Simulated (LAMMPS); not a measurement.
Impacts of Si atoms on a fresh (001) slab of Si (diamond structure) at 300 K, 65° from the normal (azimuth 22°), up to 40 at each energy; slab depth and time followed grow with the energy.

All values are model results, not measurements: classical MD, pair style tersoff/zbl, file SiC.tersoff.zbl, run in LAMMPS.

```csv
energy (eV),mean depth of stopped ions,reflected,sputter yield,vacant sites below 4 Å
20,0.1 ± 0.2 Å,20 of 40,0 atoms/ion,0
50,0.0 ± 0.3 Å,22 of 40,0.3 ± 0.1 atoms/ion,0
100,0.9 ± 0.5 Å,26 of 40,0.47 ± 0.09 atoms/ion,0.23 ± 0.09
200,3.8 ± 0.6 Å,16 of 40,1.2 ± 0.1 atoms/ion,0.6 ± 0.1
300,5.5 ± 0.7 Å,18 of 40,1.4 ± 0.2 atoms/ion,1.9 ± 0.3
500,12 ± 1 Å,6 of 40,1.9 ± 0.3 atoms/ion,5.8 ± 0.5
750,17 ± 2 Å,8 of 40,2.4 ± 0.2 atoms/ion,9.7 ± 0.8
```

Caution: no electronic stopping, which lengthens ranges.

Caution: depths under zero lie above the old surface, the extra atoms can include the ion, and sites are counted after a short relaxation.

Caution: the (001) face starts bulk-cut, without dimer rows.

Errors shown are sampling errors alone.
